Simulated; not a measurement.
# Cubic perovskite KMgF₃

The numbers are results of r²SCAN (PAW), not measurements.

Run with plane-wave cutoff 600 eV, 6×6×6 k mesh, scalar-relativistic PAW data made under PBE.

Cell: measured lattice: a = 3.990 Å, b = 3.990 Å, c = 3.990 Å, α = 90.00°, β = 90.00°, γ = 90.00°.

elastic constant C11: 145 GPa
elastic constant C12: 41.3 GPa
elastic constant C44: 49.7 GPa
Voigt–Reuss–Hill bulk modulus: 75.7 GPa
Voigt–Reuss–Hill shear modulus (Hill average): 50.5 GPa
Young modulus: 124 GPa
Poisson ratio: 0.227

Measured, for comparison: elastic constant C11 138 ± 0.2 GPa (temperature not stated, not corrected to a static lattice, our sources range from 132 to 138; as tabulated in Vaitheeswaran et al. (2007), arXiv:cond-mat/0703621); elastic constant C12 43.6 ± 0.2 GPa (temperature not stated, not corrected to a static lattice, our sources range from 39.6 to 43.6; as tabulated in Vaitheeswaran et al. (2007), arXiv:cond-mat/0703621); elastic constant C44 49.8 ± 0.08 GPa (temperature not stated, not corrected to a static lattice, our sources range from 48.5 to 49.8; as tabulated in Vaitheeswaran et al. (2007), arXiv:cond-mat/0703621). Computed (rounded) less measured: elastic constant C11 +5 % (+5 % to +10 % over the range), elastic constant C12 -5 % (inside the range of the sources held), elastic constant C44 -0.2 % (inside the range of the sources held).

Note: the cell isn't this level's own, so it is under some stress, which shifts stiffness and frequencies.

Elastic constants are with the ions relaxed.

Static lattice: no zero-point or thermal effects.
